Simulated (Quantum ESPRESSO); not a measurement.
Input and output of a self-consistent single point for a (111) slab of GaCo (cut from a parent of space group no. 221; 10 atoms in the cell) (Quantum ESPRESSO)

Level of theory: LDA (PW92), PseudoDojo standard norm-conserving (LDA) pseudopotentials (plane waves; Quantum ESPRESSO 7.5).

Input:

```fortran
&CONTROL
   calculation = 'scf'
   prefix = 'CoGa'
   outdir = './tmp/'
   pseudo_dir = './'
   tprnfor = .true.
   tstress = .true.
/
&SYSTEM
   ibrav = 0
   nat = 10
   ntyp = 2
   ecutwfc = 100
   occupations = 'smearing'
   smearing = 'fermi-dirac'
   degauss = 0.0073499
   nspin = 2
   starting_magnetization(2) = 0.176
/
&ELECTRONS
   conv_thr = 1e-10
   mixing_beta = 0.2
/
ATOMIC_SPECIES
Ga    69.7230  Ga.upf
Co    58.9332  Co.upf
ATOMIC_POSITIONS {crystal}
Ga    0.416666667    0.416666667    0.327144000
Ga    0.083333333    0.083333333    0.403967000
Ga    0.750000000    0.750000000    0.480794000
Ga    0.416666667    0.416666667    0.557617000
Ga    0.083333333    0.083333333    0.634445000
Co    0.750000000    0.750000000    0.365555000
Co    0.416666667    0.416666667    0.442378000
Co    0.083333333    0.083333333    0.519206000
Co    0.750000000    0.750000000    0.596028000
Co    0.416666667    0.416666667    0.672856000
K_POINTS {automatic}
5 5 1  0 0 0
CELL_PARAMETERS {angstrom}
   4.066856725     0.000000000     0.000000000
   2.033428363     3.522001238     0.000000000
   0.000000000     0.000000000    21.397300000
```

The program printed (abridged):

```
     Message from routine setup:
     using ibrav=0 with symmetry is DISCOURAGED, use correct ibrav instead
     G-vector sticks info
     --------------------
     sticks:   dense  smooth     PW     G-vecs:    dense   smooth      PW
     Sum        1639    1639    439               279551   279551   40281

     bravais-lattice index     =            0
     lattice parameter (alat)  =       7.6852  a.u.
     unit-cell volume          =    2068.2544 (a.u.)^3
     number of atoms/cell      =           10
     number of atomic types    =            2
     number of electrons       =       150.00
     number of Kohn-Sham states=           90
     kinetic-energy cutoff     =     100.0000  Ry
     charge density cutoff     =     400.0000  Ry
     scf convergence threshold =      1.0E-10
     mixing beta               =       0.2000
     number of iterations used =            8  plain     mixing
     Exchange-correlation= SLA  PW   NOGX NOGC
                           (   1   4   0   0   0   0   0)

     crystal axes: (cart. coord. in units of alat)
               a(1) = (   1.000000   0.000000   0.000000 )
               a(2) = (   0.500000   0.866025   0.000000 )
               a(3) = (   0.000000   0.000000   5.261385 )

     reciprocal axes: (cart. coord. in units 2 pi/alat)
               b(1) = (  1.000000 -0.577350  0.000000 )
               b(2) = (  0.000000  1.154701  0.000000 )
               b(3) = (  0.000000  0.000000  0.190064 )

     ./Ga.upf
     Pseudo is Norm-conserving + core correction, Zval = 13.0
     Using radial grid of 1858 points,  6 beta functions with:

     ./Co.upf
     Pseudo is Norm-conserving + core correction, Zval = 17.0
     Using radial grid of 1372 points,  6 beta functions with:

     atomic species   valence    mass     pseudopotential
     Ga               13.00    69.72300     Ga( 1.00)
     Co               17.00    58.93320     Co( 1.00)

     Starting magnetic structure
   [... lines left out ...]
         5        Ga     tau(   5) = (   0.1250000   0.0721688   3.3380596  )
         6        Co     tau(   6) = (   1.1250000   0.6495191   1.9233257  )
         7        Co     tau(   7) = (   0.6250000   0.3608439   2.3275211  )
         8        Co     tau(   8) = (   0.1250000   0.0721688   2.7317428  )
         9        Co     tau(   9) = (   1.1250000   0.6495191   3.1359329  )
        10        Co     tau(  10) = (   0.6250000   0.3608439   3.5401546  )

     number of k points=     5  Fermi-Dirac smearing, width (Ry)=  0.0073
                       cart. coord. in units 2pi/alat
        k(    1) = (   0.0000000   0.0000000   0.0000000), wk =   0.0400000
        k(    2) = (   0.0000000   0.2309401   0.0000000), wk =   0.2400000
        k(    3) = (   0.0000000   0.4618802   0.0000000), wk =   0.2400000
        k(    4) = (   0.2000000   0.3464102   0.0000000), wk =   0.2400000
        k(    5) = (   0.2000000  -0.5773503   0.0000000), wk =   0.2400000

     Dense  grid:   279551 G-vectors     FFT dimensions: (  60,  60, 270)

     Initial potential from superposition of free atoms

     starting charge     149.9885, renormalised to     150.0000

     negative rho (up, down):  6.593E-06 5.081E-06
     Self-consistent Calculation

     iteration #  1     ecut=   100.00 Ry     beta= 0.20
     Davidson diagonalization with overlap
     ethr =  1.00E-02,  avg # of iterations =  4.0

     negative rho (up, down):  9.554E-07 9.940E-08

     total energy              =   -2290.11263244 Ry
     estimated scf accuracy    <       6.91984894 Ry

     total magnetization       =     4.50 Bohr mag/cell
     absolute magnetization    =     5.64 Bohr mag/cell

     iteration #  2     ecut=   100.00 Ry     beta= 0.20
     Davidson diagonalization with overlap
     ethr =  4.61E-03,  avg # of iterations =  4.5

     negative rho (up, down):  1.330E-07 2.802E-09

     total energy              =   -2288.62259020 Ry
     estimated scf accuracy    <      82.79939388 Ry

     total magnetization       =     6.72 Bohr mag/cell
     absolute magnetization    =     7.35 Bohr mag/cell

     iteration #  3     ecut=   100.00 Ry     beta= 0.20
     Davidson diagonalization with overlap
     ethr =  4.61E-03,  avg # of iterations =  2.9

   [... lines left out ...]
     ethr =  1.03E-13,  avg # of iterations =  1.2

     total energy              =   -2291.89636122 Ry
     estimated scf accuracy    <          1.5E-10 Ry

     total magnetization       =     1.46 Bohr mag/cell
     absolute magnetization    =     1.70 Bohr mag/cell

     iteration # 47     ecut=   100.00 Ry     beta= 0.20
     Davidson diagonalization with overlap
     ethr =  1.02E-13,  avg # of iterations =  1.0

     Magnetic moment per site  (integrated on atomic sphere of radius R)
     atom   1 (R=0.250)  charge= 11.0579  magn= -0.0001
     atom   2 (R=0.250)  charge= 11.1640  magn=  0.0006
     atom   3 (R=0.250)  charge= 11.1949  magn= -0.0012
     atom   4 (R=0.250)  charge= 11.1915  magn= -0.0113
     atom   5 (R=0.250)  charge= 11.1608  magn= -0.0248
     atom   6 (R=0.250)  charge= 15.6055  magn=  0.0178
     atom   7 (R=0.250)  charge= 15.6642  magn= -0.0021
     atom   8 (R=0.250)  charge= 15.6651  magn= -0.0142
     atom   9 (R=0.250)  charge= 15.6022  magn=  0.2081
     atom  10 (R=0.250)  charge= 15.4494  magn=  1.2545
     End of self-consistent calculation

 ------ SPIN UP ------------

          k = 0.0000 0.0000 0.0000 ( 34941 PWs)   bands (ev):

   -90.1571 -89.8326 -89.8140 -89.7830 -89.5795 -54.0009 -53.8453 -53.8453
   -53.5537 -53.5537 -53.5431 -53.5272 -53.5272 -53.5271 -53.5005 -53.5005
   -53.4927 -53.3086 -53.3086 -53.2508 -11.0081 -11.0081 -10.9599 -10.9474
   [... 9 lines left out ...]

          k = 0.0000 0.2309 0.0000 ( 34897 PWs)   bands (ev):

   -90.1571 -89.8326 -89.8140 -89.7830 -89.5795 -54.0009 -53.8455 -53.8454
   -53.5551 -53.5541 -53.5431 -53.5300 -53.5273 -53.5244 -53.5003 -53.5002
   -53.4922 -53.3087 -53.3086 -53.2507 -10.9943 -10.9775 -10.9687 -10.9410
   [... 9 lines left out ...]

   [... 3 blocks of this kind left out ...]

 ------ SPIN DOWN ----------

          k = 0.0000 0.0000 0.0000 ( 34941 PWs)   bands (ev):

   -89.8273 -89.7851 -89.6339 -89.5638 -89.0087 -53.5574 -53.5396 -53.5396
   -53.5019 -53.5019 -53.4986 -53.3421 -53.3421 -53.3285 -53.2882 -53.2882
   -53.2421 -52.6985 -52.6887 -52.6887 -11.0098 -11.0098 -10.9620 -10.9488
   [... 9 lines left out ...]

          k = 0.0000 0.2309 0.0000 ( 34897 PWs)   bands (ev):

   -89.8273 -89.7852 -89.6339 -89.5638 -89.0087 -53.5578 -53.5403 -53.5400
   -53.5021 -53.5017 -53.4980 -53.3422 -53.3421 -53.3284 -53.2883 -53.2882
   -53.2420 -52.6984 -52.6889 -52.6887 -10.9960 -10.9791 -10.9704 -10.9428
   [... 9 lines left out ...]

   [... 3 blocks of this kind left out ...]

     the Fermi energy is     3.9103 ev

!    total energy              =   -2291.89636122 Ry
     estimated scf accuracy    <          5.6E-11 Ry
     smearing contrib. (-TS)   =      -0.02055858 Ry
     internal energy E=F+TS    =   -2291.87580264 Ry

     The total energy is F=E-TS. E is the sum of the following terms:
     one-electron contribution =  -14984.57296757 Ry
     hartree contribution      =    7555.92964847 Ry
     xc contribution           =    -483.95045143 Ry
     ewald contribution        =    5620.71796790 Ry

     total magnetization       =     1.46 Bohr mag/cell
     absolute magnetization    =     1.70 Bohr mag/cell

     convergence has been achieved in  47 iterations

     Forces acting on atoms (cartesian axes, Ry/au):

     atom    1 type  1   force =     0.00000000    0.00000000    0.01084179
     atom    2 type  1   force =     0.00000000    0.00000000   -0.02172625
     atom    3 type  1   force =     0.00000000    0.00000000   -0.00032875
     atom    4 type  1   force =     0.00000000    0.00000000    0.00834948
     atom    5 type  1   force =     0.00000000    0.00000000    0.02890601
     atom    6 type  2   force =     0.00000000    0.00000000    0.03797444
     atom    7 type  2   force =     0.00000000    0.00000000    0.01209386
     atom    8 type  2   force =     0.00000000    0.00000000   -0.00552438
     atom    9 type  2   force =     0.00000000    0.00000000    0.00418131
     atom   10 type  2   force =     0.00000000    0.00000000   -0.07476751

     Total force =     0.093389     Total SCF correction =     0.000045

          total   stress  (Ry/bohr**3)                   (kbar)     P=      -59.45
  -0.00047063   0.00000000   0.00000000          -69.23        0.00        0.00
   0.00000000  -0.00047063   0.00000000            0.00      -69.23        0.00
   0.00000000   0.00000000  -0.00027120            0.00        0.00      -39.90

   JOB DONE.
```

The run converged in 47 iterations.

The starting cell comes from a database of computed structures (which also holds hypothetical and non-ambient phases and stackings), without a prior relaxation at this level. The slab is cut from that crystal, and its faces are unrelaxed. Its lattice was rescaled in the plane by a random factor within 2.5 % of one. The moments of the five Co atoms were started parallel, and no other magnetic order was tried. The two faces of this cut differ, and no dipole correction was used. Forces in this geometry exceed 1 eV/Å.

Cost on one core of a shared machine: roughly 20 min.
